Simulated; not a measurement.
Pressure series in PbF2

Take PbF$_{2}$ in the fluorite structure (space group Fm-3m, No. 225; a = 6.001 Å) as the base.

Cell and atoms are relaxed at each pressure.

Levels (PAW): PBE (420 eV, no spin-orbit coupling); r2SCAN (500 eV, no spin-orbit coupling).

The base cell above is that of PBE; each level relaxes its own structures.

```
case              lattice parameter a, PBE  lattice parameter a, r2SCAN
----------------  ------------------------  ---------------------------
pressure −2 GPa                    6.066 Å                      5.976 Å
pressure −1 GPa                    6.032 Å                      5.948 Å
pressure 1.8 GPa                   5.950 Å                      5.877 Å
pressure 4.2 GPa                   5.891 Å                      5.826 Å
pressure 9 GPa                     5.794 Å                      5.740 Å
pressure 18 GPa                    5.657 Å                      5.614 Å
pressure 30 GPa                    5.523 Å                      5.490 Å
pressure 45 GPa                    5.398 Å                      5.372 Å
pressure 60 GPa                    5.300 Å                      5.279 Å
```

PBE lies above r2SCAN in every row, by 0.022 Å to 0.090 Å. They put the cases in the same order.

Load acts through the strain it causes; cell and atoms are relaxed under it. Stability against distortions was not tested. No other phases were tried under pressure.
